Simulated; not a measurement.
## CsSnBr3: response to strain

Consider CsSnBr3 in the cubic perovskite structure (space group Pm-3m, No. 221).

```yaml
crystal:
  lattice:
    - [5.76450, 0.00000, 0.00000]
    - [0.00000, 5.76450, 0.00000]
    - [0.00000, 0.00000, 5.76450]
  atoms:
    - { symbol: Cs, position: [0.00000, 0.00000, 0.00000] }
    - { symbol: Sn, position: [0.50000, 0.50000, 0.50000] }
    - { symbol: Br, position: [0.00000, 0.50000, 0.50000] }
    - { symbol: Br, position: [0.50000, 0.50000, 0.00000] }
    - { symbol: Br, position: [0.50000, 0.00000, 0.50000] }
```

Cartesian axes are those of the cell as printed.

Strains are applied to the cell and any free atomic positions relax; under biaxial strain the out-of-plane vector relaxes too; under stress the whole cell relaxes.

Computed with PBEsol/PAW, without spin-orbit coupling.

Notes on the quantities. energy relative to the base: free energy F.

```tsv
change	band gap	space group	energy relative to the base
base	0.22 eV	Pm-3m (No. 221)	0 meV/atom
biaxial strain +0.88 %, plane normal [001], relaxed out of plane	?	P4/mmm (No. 123)	?
biaxial strain −4.34 %, plane normal [110], relaxed out of plane	zero	Cmmm (No. 65)	+18 meV/atom
biaxial strain +1.03 %, plane normal [111], relaxed out of plane	0.21 eV	R-3m (No. 166)	?
uniaxial strain ε_xx = +1.49 %	0.23 eV	P4/mmm (No. 123)	+1.3 meV/atom
uniaxial strain ε_yy = +1.87 %	0.23 eV	P4/mmm (No. 123)	?
uniaxial stress, 8 GPa compression along x	zero	P4/mmm (No. 123)	+77 meV/atom
```

### Question
Some entries are withheld; estimate them.

### Answer

- biaxial strain +0.88 %, plane normal [001], relaxed out of plane, band gap: 0.27 eV
- biaxial strain +0.88 %, plane normal [001], relaxed out of plane, energy relative to the base: +1.0 meV/atom
- biaxial strain +1.03 %, plane normal [111], relaxed out of plane, energy relative to the base: +0.6 meV/atom
- uniaxial strain ε_yy = +1.87 %, energy relative to the base: +2.0 meV/atom

A case with no gap was solved on a k-mesh chosen for an insulator, which is coarse for it. Beyond what the load breaks, stability against distortions was not tested. The final runs are not spin-polarised. Many cubic perovskites are stable only at high temperature; tilts and polar distortions were not tested. Gaps under 0.05 eV, about the width of the smearing, are given as zero. The zero or small gap of CsSnBr3 can change with the level of theory.
